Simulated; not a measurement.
Take Bi2Te3 in the Bi2Te3 type structure (space group R-3m, No. 166) as the base.

```yaml
crystal:
  lattice:
    - [2.19356, 1.26645, 10.09527]
    - [-2.19356, 1.26645, 10.09527]
    - [0.00000, -2.53291, 10.09527]
  atoms:
    - { symbol: Bi, position: [0.40015, 0.40015, 0.40015] }
    - { symbol: Bi, position: [0.59985, 0.59985, 0.59985] }
    - { symbol: Te, position: [0.00000, 0.00000, 0.00000] }
    - { symbol: Te, position: [0.20935, 0.20935, 0.20935] }
    - { symbol: Te, position: [0.79065, 0.79065, 0.79065] }
```

Level of theory: DFT with PBE-D3(BJ), PAW potentials and a 420 eV plane-wave cutoff, no spin-orbit coupling.

Before the change:

| Item | Value |
|---|---|
| Band gap | 0.26 eV |

The change: a free-standing slab of 1 layer (5 atoms, 5 a layer) is cut normal to the stacking axis, with 15 Å of vacuum and the in-plane cell relaxed.

Question: How does this affect the electron mass?

Answer: The electron mass (in plane) is 0.093 mₑ (at Γ).

Question: Estimate the effect on the band gap.

Answer: The band gap grows by 0.80 eV, from 0.26 eV to 1.06 eV.

Question: What does the calculation give for the excess energy per area of both faces after the change?

Answer: The excess energy per area of both faces (slab less bulk energy over the cell's area: twice a surface energy) is 0.45 J/m².

The excess energy carries the mismatch between the slab's and the bulk's meshes. Spin-orbit coupling, missing from the scalar runs, can matter with Bi and Te. Effective masses come from finite differences of ±0.01 Å⁻¹. No phonon test of stability was made. The zero or small gap of Bi2Te3 can change with the level of theory.
